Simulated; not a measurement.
System: A15 Cr₃Si. Method: PBEsol (PAW).

The input as run:

Input:
```yaml
crystal:
  lattice:
    - [4.4651796225, 0.0, 0.0]
    - [0.0, 4.4651796225, 0.0]
    - [0.0, 0.0, 4.4651796225]
  atoms:
    - { symbol: Cr, position: [0.25, 0.0, 0.5] }
    - { symbol: Cr, position: [0.5, 0.25, 0.0] }
    - { symbol: Cr, position: [0.5, 0.75, 0.0] }
    - { symbol: Cr, position: [0.75, 0.0, 0.5] }
    - { symbol: Cr, position: [0.0, 0.5, 0.75] }
    - { symbol: Cr, position: [0.0, 0.5, 0.25] }
    - { symbol: Si, position: [0.5, 0.5, 0.5] }
    - { symbol: Si, position: [0.0, 0.0, 0.0] }
basis:
  ecutwfc: 520
  ecutrho_ratio: 4
  xc_grid: 2
kpoints:
  mp_grid: { grid: [12, 12, 12] }
hamiltonian:
  xc: pbesol
  dispersion: none
  pseudopotentials: { kind: paw }
scf:
  occupations: { method: fermi_dirac, width: 0.05 }
  convergence: { dr2_threshold: 0.0000000008 }
output:
  forces: true
  stress: true
  eigenvalues: true
```

The run printed, among other lines:

```
Crystal: 8 atoms, lattice volume = 89.026 Å³
Basis set: ecut = 520 eV, 2373 PW (Γ), exchange–correlation on 72×72×72 points (8 copies of the dense FFT grid, shifted against one another)
Bands: 56, of which v1, the nominal top of the filled ones, is band 46 counted from 1 (45 counted from 0)
Symmetry: 48 space group operations
Space group: Pm-3n (ITA 223), of the structure as read, at distance tolerance 4.5e-5 Å
k-points: 84 of 1728
Functional: x = pbesol(κ = 0.804, μ = 0.12345679012345678), c = pbesol(β = 0.046)
SCF iter   1: F=—  HF=-21341.398535 eV  |F-HF|=—  |Δ(HF+E_count)|=         —  Δρ=1.20e-2  dr2=7.39e-2
SCF iter   2: F=—  HF=-21341.376786 eV  |F-HF|=—  |Δ(HF+E_count)|=   2.17e-2  Δρ=3.03e-3  dr2=4.75e-3
  ...
SCF iter   7: F=—  HF=-21341.375534 eV  |F-HF|=—  |Δ(HF+E_count)|=   3.11e-8  Δρ=2.39e-6  dr2=3.79e-9
SCF iter   8: F=-21341.375534 eV  HF=-21341.375534 eV  |F-HF|=1.31e-10  |Δ(HF+E_count)|=   1.25e-9  Δρ=6.04e-7  dr2=2.15e-10
SCF 1 converged in 8 iterations: F = -21341.375534 eV  dr2 = 2.15e-10
SCF converged after 8 iterations
Free energy (F): -21341.375534 eV
Internal energy: -21341.331202 eV  (E = F + TS)
E sigma→0 (E₀):  -21341.353368 eV
Fermi energy:    18.647653 eV
--- Forces (eV/Å), atoms counted from 1 ---
  atom   1  Cr     0.00000000     0.00000000     0.00000000
  atom   2  Cr     0.00000000     0.00000000     0.00000000
  atom   3  Cr    -0.00000000    -0.00000000     0.00000000
  atom   4  Cr     0.00000000    -0.00000000     0.00000000
  atom   5  Cr    -0.00000000    -0.00000000     0.00000000
  atom   6  Cr    -0.00000000    -0.00000000    -0.00000000
  atom   7  Si    -0.00000000     0.00000000     0.00000000
  atom   8  Si    -0.00000000     0.00000000     0.00000000
--- Stress (GPa, compression-positive) ---
       -0.000785       0.000000       0.000000
        0.000000      -0.000785       0.000000
        0.000000       0.000000      -0.000785
  P = ⅓ Tr σ = -0.0008 GPa (-0.008 kbar)
```

The PAW data were made under PBE.
